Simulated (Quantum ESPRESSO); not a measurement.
Worked example: self-consistent single point of Y (P6_3/mmc, 2 atoms in the cell) in Quantum ESPRESSO.

Method of the run: revPBE-D3(BJ), PSlibrary ultrasoft (PBE) pseudopotentials (plane waves; Quantum ESPRESSO).

```
CELL_PARAMETERS angstrom
      3.66443     0.00000     0.00000
     -1.83221     3.17348     0.00000
      0.00000     0.00000     5.91444
ATOMIC_POSITIONS crystal
  Y  0.33333 0.66667 0.25000
  Y  0.66667 0.33333 0.75000
```
Moments meant for the start (each program seeds them in its own way; μB, in the order of the atoms Y Y): 1.0 1.0.

Reference input (self-consistent single point, DFT, PBEsol, plane waves, PSlibrary ultrasoft (PBE) pseudopotentials): ecutwfc = 45 Ry; ecutrho = 315 Ry; occupations = smearing; smearing = gauss; degauss = 0.0073499 Ry; nspin = 2; input_dft = pbesol; potentials = {Y: Y.pbe-spn-rrkjus_psl.1.0.0.UPF}; K_POINTS = automatic 8 8 5 0 0 0; conv_thr = 1e-10 Ry; mixing_beta = 0.2. This run's input differs from it in these lines:

```diff
@@ -19,3 +19,6 @@
   starting_magnetization(1) = 0.091,
-  input_dft = 'pbesol',
+  input_dft = 'revpbe',
+  vdw_corr = 'grimme-d3',
+  dftd3_version = 4,
+  dftd3_threebody = .false.,
 /
```

The program printed (abridged):

```
     Self-consistent Calculation

     iteration #  1     ecut=    45.00 Ry     beta= 0.20

     Threshold (ethr) on eigenvalues was too large:
     Diagonalizing with lowered threshold

     total energy              =    -167.12639338 Ry
     estimated scf accuracy    <       0.02146086 Ry

     total magnetization       =     0.92 Bohr mag/cell
     absolute magnetization    =     0.92 Bohr mag/cell

     iteration #  2     ecut=    45.00 Ry     beta= 0.20

     total energy              =    -167.13508596 Ry
     estimated scf accuracy    <       0.01296787 Ry

     total magnetization       =     0.91 Bohr mag/cell
   [... lines left out ...]
     absolute magnetization    =     0.88 Bohr mag/cell

   [... 11 blocks of this kind left out ...]

     iteration # 15     ecut=    45.00 Ry     beta= 0.20

     total energy              =    -167.13788708 Ry
     estimated scf accuracy    <          1.1E-10 Ry

     total magnetization       =     1.04 Bohr mag/cell
     absolute magnetization    =     1.04 Bohr mag/cell

     iteration # 16     ecut=    45.00 Ry     beta= 0.20

     Magnetic moment per site  (integrated on atomic sphere of radius R)
     atom   1 (R=0.409)  charge=  9.5831  magn=  0.3092
     atom   2 (R=0.409)  charge=  9.5831  magn=  0.3092
     End of self-consistent calculation

     the Fermi energy is     9.0859 ev

!    total energy              =    -167.13788708 Ry
     estimated scf accuracy    <          3.9E-11 Ry
     smearing contrib. (-TS)   =      -0.00098893 Ry
     internal energy E=F+TS    =    -167.13689815 Ry

     DFT-D3 Dispersion         =      -0.08233702 Ry

     total magnetization       =     1.04 Bohr mag/cell
     absolute magnetization    =     1.04 Bohr mag/cell

     convergence has been achieved in  16 iterations

     Forces acting on atoms (cartesian axes, Ry/au):

     atom    1 type  1   force =     0.00000000   -0.00000000    0.00000000
     atom    2 type  1   force =    -0.00000000    0.00000000    0.00000000

     Total force =     0.000000     Total SCF correction =     0.000000

          total   stress  (Ry/bohr**3)                   (kbar)     P=      -33.24
  -0.00019970   0.00000000   0.00000000          -29.38        0.00        0.00
   0.00000000  -0.00019970  -0.00000000            0.00      -29.38       -0.00
   0.00000000  -0.00000000  -0.00027844            0.00       -0.00      -40.96

   JOB DONE.
```

The run converged in 16 iterations. Against the reference run the pressure stays near -3.32 GPa while the zz stress (positive for compression) goes from -4.46 to -4.10 GPa and the size of the net moment goes from 0.40 to 0.52 μB/atom.

The starting cell comes from a database of computed structures (which also holds hypothetical and non-ambient phases and stackings), without a prior relaxation at this level. Its lattice was rescaled by a random factor within 2.5 % of one. Both runs ended ferromagnetic from the typed start, whereas real yttrium metal is paramagnetic, with no ordered moment. No non-magnetic run and no denser k-mesh than 8 8 5 was compared, so the moments and their change may owe much to the mesh, the smearing and the stretched cell, and shouldn't be read as a property of yttrium. With a pressure of about -3 GPa the cell is away from its equilibrium volume at this level.

Cost on one core of a shared machine: roughly 70 s.
